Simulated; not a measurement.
The reference is Al2Cu (space group I4/mcm, No. 140; a = 6.060 Å, c = 4.875 Å). Axes: x, y, z lie along a, b, c of the conventional cell.

All numbers come from PBE (PAW, no SOC).

Base values:

| Quantity | Value |
|---|---|
| Pressure | 0.0 GPa |
| Shortest interatomic distance | 2.437 Å |
| Band gap | zero |

Perturbation: a pure shear with ε_yz = ε_zy = -0.0379; the atoms relax in the strained cell.

How does this affect the pressure?

The pressure (mean of the normal stresses, compression positive) goes from zero to 0.3 GPa.

Predict the new largest internal atomic displacement.

The largest internal atomic displacement is 0.040 Å.

Predict the new energy relative to the base.

The energy grows by 8.2 meV/atom.

What does the calculation give for the shortest interatomic distance after the change?

The shortest interatomic distance rises by 0.002 Å, from 2.437 Å to 2.439 Å.

How does this affect the band gap?

The band gap remains zero.

Without a gap, meshes like the base's 12×12×12 leave anisotropic stresses uncertain by several tenths of a GPa, and small strain energies with them. Stability against distortions was not tested. All final runs are without spin polarisation.
